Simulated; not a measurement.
# BaTe, response to strain

Start from BaTe in the rock salt structure (space group Fm-3m, No. 225).

```
CELL_PARAMETERS angstrom
      0.00000     3.53221     3.53221
      3.53221     0.00000     3.53221
      3.53221     3.53221     0.00000
ATOMIC_POSITIONS crystal
  Ba 0.00000 0.00000 0.00000
  Te 0.50000 0.50000 0.50000
```

Cartesian axes are those of the cell as printed.

Strains are applied to the cell and any free atomic positions relax; under biaxial strain the out-of-plane vector relaxes too.

Method: DFT with PBE, PAW potentials and a 420 eV plane-wave cutoff, spin-orbit coupling left out.

Candidates:
(a) biaxial strain +0.83 %, plane normal [111], relaxed out of plane
(b) biaxial strain +1.67 %, plane normal [111], relaxed out of plane
(c) biaxial strain +0.42 %, plane normal [111], relaxed out of plane
(d) biaxial strain −2.08 %, plane normal [111], relaxed out of plane

Notes on the quantities. energy relative to the base: free energy F.

Order them by energy relative to the base, lowest first.

(c) biaxial strain +0.42 %, plane normal [111], relaxed out of plane (+0.2 meV/atom), (a) biaxial strain +0.83 %, plane normal [111], relaxed out of plane (+0.8 meV/atom), (b) biaxial strain +1.67 %, plane normal [111], relaxed out of plane (+3.3 meV/atom), (d) biaxial strain −2.08 %, plane normal [111], relaxed out of plane (+5.4 meV/atom)

Stability against distortions was not tested.
